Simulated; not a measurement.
Start of a relaxation of AgIn(Se,S)2 alloy cell AgInSSe (chalcopyrite start), prepared with a machine-learned potential:

```xyz
16
Lattice="6.0609 0.0000 0.0000 0.0000 6.0609 0.0000 -0.0001 0.0000 11.7829" Properties=species:S:1:pos:R:3 pbc="T T T"
Ag     0.0961    -0.0011     0.0001
Ag     3.0340     2.9325     5.8907
Ag    -0.0036     2.9325     2.9464
Ag     2.9343    -0.0011     8.8370
In    -0.0035     0.0945     5.8917
In     2.9359     3.0320    -0.0002
In     3.0339     0.0945     2.9454
In     0.0945     3.0320     8.8373
S      1.4813     1.5155     7.3643
Se     4.5130     4.5481     1.4724
Se     4.5456     1.5451    10.3100
Se     1.5152     4.5825     4.4186
S      1.5490     1.5155     1.4728
Se     4.5782     4.5481     7.3647
S      4.5456     1.4838     4.4185
S      1.5152     4.5112    10.3100
```

These are PBE (plane waves to 420 eV, PAW) values and carry that method's errors. Spin–orbit coupling is left out. Its k-point mesh 4×4×2, Fermi–Dirac width 0.01 eV.

Held fixed: nothing of the cell; free forces relaxed under 0.03 eV/Å.

Q: What does it relax into, and how much energy is released?

A: The energy falls by 0.033 eV, and the end has space group P2, which the start had and the run cannot lower.

```xyz
16
Lattice="6.0439 0.0000 -0.0202 0.0000 6.0625 0.0000 -0.0393 0.0000 11.7729" Properties=species:S:1:pos:R:3 pbc="T T T"
Ag     0.2172     0.0196    -0.0150
Ag     2.9808     2.9058     5.8776
Ag     0.0117     2.9058     2.9419
Ag     2.7753     0.0196     8.8346
In    -0.0577     0.0700     5.8890
In     3.0158     3.0413    -0.0071
In     3.0502     0.0700     2.9305
In    -0.0233     3.0413     8.8267
S      1.3817     1.5474     7.3465
Se     4.5663     4.5816     1.4451
Se     4.4986     1.4874    10.2861
Se     1.4962     4.6128     4.4098
S      1.6107     1.5474     1.4731
Se     4.4701     4.5816     7.3543
S      4.5182     1.5041     4.3997
S      1.4766     4.4393    10.2962
```
